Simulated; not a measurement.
Input:

```
BN
1.0
    0.00000     1.81234     1.75797
    1.81234     0.00000     1.75797
    1.81234     1.81234     0.00000
B N
1 1
Cartesian
  0.00000   0.00000   0.00000
  0.90617   0.90617   0.87899
```

No spin polarisation.

Computed with an electronic-structure code, PBE, PAW, cutoff 420 eV, scalar-relativistic without spin-orbit coupling. k-mesh 16×16×16 (Γ-centred); smearing 0.05 eV (Fermi–Dirac).

**Question.** Predict the stress, valence-band top at Γ, space group and band gap.

**Answer.** The stress (xx, yy, zz, yz, xz, xy; compression positive) comes out as (5.85, 5.85, 24.14, 0.00, 0.00, 0.00) GPa and the valence-band top at Γ (three highest levels, from the VBM) is 0.00, -0.29, -0.29 eV. The space group is I-4m2 (No. 119). The band gap comes out as 3.95 eV.

The cells carry an imposed strain or load. Stability against distortions was not tested. The cell was made from BN in the zinc blende structure (space group F-43m, No. 216) by this change: uniaxial strain ε_zz = −3.00 %.
